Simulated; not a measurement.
We look at the surface energy of the Ag(100) slab, the mean of its two faces. Reaction: 11 Ag (fcc) → cell A.

Cell A: a slab of Ag (fcc, Fm-3m) cut along (100), 11 atoms, square cell of 2.93 Å (8.6 Å²), symmetry P4/mmm, 20.7 Å thick under 16 Å of vacuum, in-plane vectors held at the crystal's; planes from bottom to top: Ag × 11; all atoms within 0.5 Å of the crystal's sites, so no reconstruction; spin state with PBE: run without spin, k-point mesh 16×16×1.
```xyz
11
Lattice="2.9330 0.0000 0.0000 0.0000 2.9330 0.0000 0.0000 0.0000 36.7393" Properties=species:S:1:pos:R:3 pbc="T T T"
Ag     0.0000     0.0000     8.0437
Ag     1.4665     1.4665    10.0762
Ag     0.0000     0.0000    12.1532
Ag     1.4665     1.4665    14.2269
Ag     0.0000     0.0000    16.2985
Ag     1.4665     1.4665    18.3696
Ag     0.0000     0.0000    20.4408
Ag     1.4665     1.4665    22.5124
Ag     0.0000     0.0000    24.5861
Ag     1.4665     1.4665    26.6631
Ag     0.0000     0.0000    28.6956
```

Reference: Ag (fcc, Fm-3m), 1 atom in the cell, a perfect crystal on lattice vectors that match the other cells', k-point mesh 16×16×22 on the run's own vectors.

Plane-wave PAW calculations with the program, its default PAW set, cutoff 500 eV. The structures are at rest with PBE, within the held lattices; other levels are single points on them. Neutral cells; Fermi-Dirac smearing of at most 0.10 eV in the solids, energies taken to zero width. The lattices are those relaxed with PBE, so at other levels the solids can be strained. A dispersion term (D3(BJ), or D4 for r2SCAN) was computed beside these levels and is taken off wherever the name lacks it. Static lattices, no vibrational contributions. Cells are local rest points, mostly with their start's symmetry. Values are for these cell sizes.

### Question
Give the value at the level r2SCAN.

### Answer
1.01 J/m², for 11 Ag (fcc) → cell A.
